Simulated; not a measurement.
ZrAl₃ (Pm-3m, No. 221; start mp-569775; another space group than a measured phase of this formula): properties by level of theory

| level (code) | equilibrium lattice constant a (Å) | enthalpy of formation (eV/atom) |
|---|---|---|
| LDA | ? | -0.490 |
| PBE | ? | ? |
| PBEsol | ? | ? |

### Question
What belongs in the gaps?

### Answer

- LDA, equilibrium lattice constant a (Å): 4.039
- PBE, equilibrium lattice constant a (Å): 4.106
- PBE, enthalpy of formation (eV/atom): -0.462
- PBEsol, equilibrium lattice constant a (Å): 4.072
- PBEsol, enthalpy of formation (eV/atom): -0.477

Caveats: the relaxation could not lower the start's symmetry, so the cell can be a saddle point above a distorted one (LDA, PBE, PBEsol). The program's density-functional and Hartree–Fock values are scalar-relativistic unless marked +SOC, with PAW data made under PBE.

Static lattice: no zero-point or thermal effects.

A start named mp-… is a Materials Project structure, which can be a computed phase never made.
